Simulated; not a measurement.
A structure of Pt 3C slid on a slip plane off equilibrium:

```yaml
crystal:
  lattice:
    - [2.80865, 0.00000, 0.00000]
    - [-1.40432, 2.43236, 0.00000]
    - [0.28086, 0.00000, 20.63925]
  atoms:
    - { symbol: Pt, position: [0.00000, 0.00000, 0.00000] }
    - { symbol: Pt, position: [0.32222, 0.66667, 0.11111] }
    - { symbol: Pt, position: [0.64444, 0.33333, 0.22222] }
    - { symbol: Pt, position: [0.96667, 0.00000, 0.33333] }
    - { symbol: Pt, position: [0.28889, 0.66667, 0.44444] }
    - { symbol: Pt, position: [0.61111, 0.33333, 0.55556] }
    - { symbol: Pt, position: [0.93333, 0.00000, 0.66667] }
    - { symbol: Pt, position: [0.25556, 0.66667, 0.77778] }
    - { symbol: Pt, position: [0.57778, 0.33334, 0.88889] }
```

These are PBE (plane waves to 420 eV, PAW) values and carry that method's errors. No spin–orbit coupling. Its k-point mesh 27×27×5, Fermi–Dirac width 0.1 eV.

Task: What forces act on the atoms (eV/Å, in the order given)?

Result: 
```json
[
 {"atom": "Pt1", "Fx": "-0.311", "Fy": "-0.089", "Fz": "0.172"},
 {"atom": "Pt2", "Fx": "0.050", "Fy": "-0.004", "Fz": "0.026"},
 {"atom": "Pt3", "Fx": "-0.009", "Fy": "-0.001", "Fz": "0.000"},
 {"atom": "Pt4", "Fx": "-0.007", "Fy": "0.000", "Fz": "0.000"},
 {"atom": "Pt5", "Fx": "0.000", "Fy": "0.000", "Fz": "0.000"},
 {"atom": "Pt6", "Fx": "0.007", "Fy": "0.000", "Fz": "0.000"},
 {"atom": "Pt7", "Fx": "0.009", "Fy": "0.001", "Fz": "0.000"},
 {"atom": "Pt8", "Fx": "-0.050", "Fy": "0.004", "Fz": "-0.026"},
 {"atom": "Pt9", "Fx": "0.311", "Fy": "0.089", "Fz": "-0.172"}
]
```
